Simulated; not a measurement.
Consider this model of molten Ge₂₈Se₂₈B₃. The frame is taken from the liquid, at a set temperature of 1300 K (mean kinetic temperature of the stretch 1300 K), run with the CHGNet potential and a short-range wall. The volume is set by the preparation, not predicted. It is a model cell: composition and starting density were chosen by hand, and all elements were melted together. Levels lie close to the Fermi energy in this frame, and no moments were tried. The stretch lasted under a few ps.

```xyz
59
Lattice="11.3365 0.0000 0.0000 0.0000 11.3365 0.0000 0.0000 0.0000 11.3365" Properties=species:S:1:pos:R:3 pbc="T T T"
Ge     8.2283     5.9006     9.8195
Ge     7.0869     8.7241     9.1705
Ge    10.1596    11.1578     3.5955
Ge     5.5410     0.0145     7.0720
Ge    10.1022     5.7681     5.0756
Ge     9.3557     3.5704     6.8408
Ge     2.8720    11.2051     6.5380
Ge     6.1134     9.8208     1.6867
Ge     2.1962    10.5525    11.0291
Ge     0.5295     4.3423    11.1070
Ge     0.0992     9.1928     7.0578
Ge     5.3889     6.8185     9.2284
Ge     2.9667     1.3540     0.8310
Ge     7.8314     9.7119     4.5534
Ge     1.2642     1.9691     4.2831
Ge     2.2209     5.8549     3.0343
Ge     7.0418     3.7314     0.2420
Ge    10.3590     2.0157     9.3966
Ge     3.5486     2.7731     4.4945
Ge     8.4481     1.3451     6.2031
Ge     4.9300     4.1809    10.3109
Ge     0.2986     8.4770     0.5047
Ge     8.2629     7.7647     7.0590
Ge    10.3996    10.7853     1.0104
Ge     2.1687     2.7861     9.4019
Ge    10.4291     0.1819     7.5729
Ge     4.8516     0.2036     4.3836
Ge     7.6418     6.3727     0.7952
Se     5.4367     7.6007     3.4493
Se     3.9810     5.1951     4.7094
Se     3.8356    11.0704     9.1273
Se     3.3635     4.4832     8.3690
Se     4.9956     6.8806     0.6470
Se     1.7603     8.4937     8.6211
Se     5.3903     1.8078    11.1653
Se     8.2050     3.3646     9.0122
Se     9.6664    10.2972     9.5761
Se     0.0088     4.9974     6.7948
Se     7.4788    11.1702     8.5074
Se     7.3031     5.6824     6.1957
Se     9.8345     2.0926     4.3935
Se     2.6999     3.8857     0.7777
Se     6.7662     3.1402     2.4079
Se     8.5446     8.0316     3.1579
Se     1.1162    10.6166     4.7942
Se     7.0932     0.8262     2.9933
Se    11.0957     6.6835    10.3426
Se     0.2664     7.6826     3.7394
Se     4.5607     8.4892     6.4859
Se     3.6814    10.2860     2.4761
Se     0.9056     1.8897     6.9807
Se     2.5638     8.1831     0.7442
Se     5.7337     2.3167     6.1436
Se    11.0507     1.9384     0.5922
Se     8.2795     8.5070     0.2290
Se    11.0339     4.8096     1.8773
B      3.3138     9.5567     7.6558
B      8.5081     7.0995     5.2324
B      5.9114     9.4191     3.7617
```

Calculation: PBE-D3(BJ), scalar-relativistic without spin-orbit coupling, PAW (unnamed code default set, large-core Se) (plane waves to 420 eV). Sampling: one k-point at (1/4, 1/4, 1/4); Fermi-Dirac width 0.1 eV; no spin polarisation, though the count of electrons is odd. One k-point is coarse where levels lie close to the Fermi energy, as here: forces can move by some tenths of an eV/Å on a denser mesh.

Q: What static pressure (without the ions' kinetic part) does the frame have on this sampling and cutoff?

A: 2.03 GPa

Q: Give the forces on the atoms.

A: 
```json
[
 {"atom": "Ge1", "Fx": "0.82", "Fy": "0.05", "Fz": "-1.34"},
 {"atom": "Ge2", "Fx": "-0.05", "Fy": "0.44", "Fz": "0.18"},
 {"atom": "Ge3", "Fx": "-0.26", "Fy": "-0.60", "Fz": "0.49"},
 {"atom": "Ge4", "Fx": "-0.66", "Fy": "0.31", "Fz": "-0.48"},
 {"atom": "Ge5", "Fx": "0.21", "Fy": "1.33", "Fz": "-2.22"},
 {"atom": "Ge6", "Fx": "-0.27", "Fy": "1.04", "Fz": "-0.36"},
 {"atom": "Ge7", "Fx": "-0.30", "Fy": "1.24", "Fz": "-0.58"},
 {"atom": "Ge8", "Fx": "-0.47", "Fy": "0.73", "Fz": "-0.77"},
 {"atom": "Ge9", "Fx": "-0.42", "Fy": "-0.74", "Fz": "-0.47"},
 {"atom": "Ge10", "Fx": "-0.07", "Fy": "0.23", "Fz": "-0.98"},
 {"atom": "Ge11", "Fx": "-0.62", "Fy": "-0.03", "Fz": "-0.64"},
 {"atom": "Ge12", "Fx": "-0.25", "Fy": "-0.05", "Fz": "0.38"},
 {"atom": "Ge13", "Fx": "0.65", "Fy": "0.51", "Fz": "0.76"},
 {"atom": "Ge14", "Fx": "0.05", "Fy": "1.55", "Fz": "1.63"},
 {"atom": "Ge15", "Fx": "-1.50", "Fy": "-0.48", "Fz": "0.23"},
 {"atom": "Ge16", "Fx": "-0.54", "Fy": "0.68", "Fz": "-0.54"},
 {"atom": "Ge17", "Fx": "0.48", "Fy": "-0.33", "Fz": "-0.39"},
 {"atom": "Ge18", "Fx": "0.30", "Fy": "0.34", "Fz": "1.00"},
 {"atom": "Ge19", "Fx": "1.93", "Fy": "0.67", "Fz": "0.33"},
 {"atom": "Ge20", "Fx": "-0.40", "Fy": "-1.00", "Fz": "0.17"},
 {"atom": "Ge21", "Fx": "-1.22", "Fy": "0.41", "Fz": "0.23"},
 {"atom": "Ge22", "Fx": "-1.14", "Fy": "-0.06", "Fz": "0.57"},
 {"atom": "Ge23", "Fx": "0.31", "Fy": "0.88", "Fz": "1.18"},
 {"atom": "Ge24", "Fx": "-0.20", "Fy": "0.14", "Fz": "-0.74"},
 {"atom": "Ge25", "Fx": "-0.66", "Fy": "-0.81", "Fz": "-0.15"},
 {"atom": "Ge26", "Fx": "0.29", "Fy": "-0.06", "Fz": "-1.14"},
 {"atom": "Ge27", "Fx": "0.40", "Fy": "-0.39", "Fz": "-0.52"},
 {"atom": "Ge28", "Fx": "-1.28", "Fy": "-1.31", "Fz": "1.61"},
 {"atom": "Se29", "Fx": "-0.49", "Fy": "-0.46", "Fz": "0.12"},
 {"atom": "Se30", "Fx": "-0.63", "Fy": "-0.62", "Fz": "0.07"},
 {"atom": "Se31", "Fx": "0.21", "Fy": "-0.49", "Fz": "-0.26"},
 {"atom": "Se32", "Fx": "0.41", "Fy": "0.34", "Fz": "-0.46"},
 {"atom": "Se33", "Fx": "1.18", "Fy": "-0.21", "Fz": "-0.89"},
 {"atom": "Se34", "Fx": "0.78", "Fy": "0.37", "Fz": "-0.28"},
 {"atom": "Se35", "Fx": "-0.34", "Fy": "-1.05", "Fz": "-0.99"},
 {"atom": "Se36", "Fx": "-0.06", "Fy": "0.25", "Fz": "0.79"},
 {"atom": "Se37", "Fx": "1.09", "Fy": "-0.17", "Fz": "1.27"},
 {"atom": "Se38", "Fx": "0.89", "Fy": "-0.10", "Fz": "1.49"},
 {"atom": "Se39", "Fx": "-0.83", "Fy": "-0.54", "Fz": "0.18"},
 {"atom": "Se40", "Fx": "-0.37", "Fy": "-0.31", "Fz": "-0.20"},
 {"atom": "Se41", "Fx": "0.75", "Fy": "0.53", "Fz": "-1.38"},
 {"atom": "Se42", "Fx": "1.37", "Fy": "0.75", "Fz": "0.22"},
 {"atom": "Se43", "Fx": "0.35", "Fy": "0.68", "Fz": "2.39"},
 {"atom": "Se44", "Fx": "1.32", "Fy": "-2.22", "Fz": "0.59"},
 {"atom": "Se45", "Fx": "-0.35", "Fy": "-0.31", "Fz": "-0.80"},
 {"atom": "Se46", "Fx": "-0.49", "Fy": "-0.65", "Fz": "-0.49"},
 {"atom": "Se47", "Fx": "-0.59", "Fy": "-0.12", "Fz": "-0.67"},
 {"atom": "Se48", "Fx": "0.12", "Fy": "-0.91", "Fz": "0.06"},
 {"atom": "Se49", "Fx": "0.09", "Fy": "0.42", "Fz": "1.25"},
 {"atom": "Se50", "Fx": "-0.08", "Fy": "0.58", "Fz": "-0.16"},
 {"atom": "Se51", "Fx": "1.33", "Fy": "-0.43", "Fz": "0.12"},
 {"atom": "Se52", "Fx": "0.78", "Fy": "-0.48", "Fz": "-0.14"},
 {"atom": "Se53", "Fx": "-0.04", "Fy": "0.48", "Fz": "0.28"},
 {"atom": "Se54", "Fx": "-0.45", "Fy": "-0.90", "Fz": "-0.01"},
 {"atom": "Se55", "Fx": "0.33", "Fy": "1.79", "Fz": "-1.02"},
 {"atom": "Se56", "Fx": "-0.57", "Fy": "0.42", "Fz": "1.74"},
 {"atom": "B57", "Fx": "-0.53", "Fy": "-1.15", "Fz": "1.08"},
 {"atom": "B58", "Fx": "0.00", "Fy": "-0.48", "Fz": "-1.87"},
 {"atom": "B59", "Fx": "-0.31", "Fy": "0.26", "Fz": "0.50"}
]
```
(forces in eV/Å)
